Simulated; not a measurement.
Starting structure for a constructed model of the (111) surface of fcc Ir, a layer of Cu in place of the third plane (bottom of the slab: a bare face, its two planes held).

```
CELL_PARAMETERS angstrom
      2.73720     0.00000     0.00000
     -1.36860     2.37048     0.00000
      0.00000     0.00000    27.50000
ATOMIC_POSITIONS crystal
  Ir 0.33333 0.66667 0.29879
  Ir 0.66667 0.33333 0.38006
  Ir 0.00000 0.00000 0.46133
  Cu 0.33333 0.66667 0.54063
  Ir 0.66667 0.33333 0.61994
  Ir 0.00000 0.00000 0.70121
```

All values below come from PBE (plane waves to 420 eV, PAW).

Slab: 6 atoms, 11.1 Å thick at the start with caps and adatoms (thin: gaps and levels are the slab's own); k 16x16x1, smearing 0.1 eV, dipole-corrected; 2 atoms held, the rest relaxed; start symmetry kept, larger cells not searched; no spin, no spin-orbit, no U. Held atoms (counted from 1): 1, 2.

### Question
Which atoms move most when this structure relaxes, how far, and what energy is gained?

### Answer
the energy falls by 0.047 eV. In PBE it lies 0.12 eV a 1x1 cell over the lowest computed structure of the same composition (a layer of Cu in place of the second plane). Moves over a fifth of the largest (Å, atoms counted from 1):

| atom | Δx | Δy | Δz |
|---|---|---|---|
| Ir6 | 0.00 | 0.00 | -0.19 |
| Ir5 | 0.00 | 0.00 | -0.12 |
| Cu4 | 0.00 | 0.00 | -0.08 |
| Ir3 | 0.00 | 0.00 | -0.04 |

Path of the relaxation:

```csv
step,E − E_final (eV),largest force component (eV/Å)
1,0.047,0.701
2,0.033,0.934
3,0.000,0.108
4,0.000,0.003
5,0.000,0.003
```
